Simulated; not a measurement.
zinc blende InSb, (001) cell, strained to GaSb -1.0% (held in plane at the lattice of GaSb strained by -1 %): strain -7.18 and -7.18 % in plane, +7.13 % along the normal after relaxing.

```
CELL_PARAMETERS angstrom
      4.35563     0.00000     0.00000
      0.00000     4.35563     0.00000
      0.00000     0.00000     7.10943
ATOMIC_POSITIONS crystal
  In 0.00000 0.00000 0.00000
  Sb 0.50000 0.00000 0.25000
  In 0.50000 0.50000 0.50000
  Sb 0.00000 0.50000 0.75000
```

Methods: PBE (plane waves to 420 eV, PAW); r2SCAN (plane waves to 500 eV, PAW); HSE06 (plane waves to 420 eV, PAW). Geometries and values that name no level are of the first. Spin–orbit coupling is left out; with elements this heavy it can move edges by tenths of an eV. Its k-point mesh 7×7×5, Fermi–Dirac width 0.01 eV. HSE06 ran on meshes of its own (5×5×3); its edges and gaps are taken over the mesh and over extra points off it, mostly where PBE has its edges.

All levels ran on one geometry.

```csv
level,mesh,gap (eV),valence edge over the mean potential (eV),conduction edge (eV)
PBE,7×7×5,"closed, bands overlapping by 0.1",–,–
r2SCAN,7×7×5,under 0.05,–,–
HSE06,5×5×3,(withheld),–,–
```

What belongs in the gaps?


- HSE06, gap (eV): 0.07
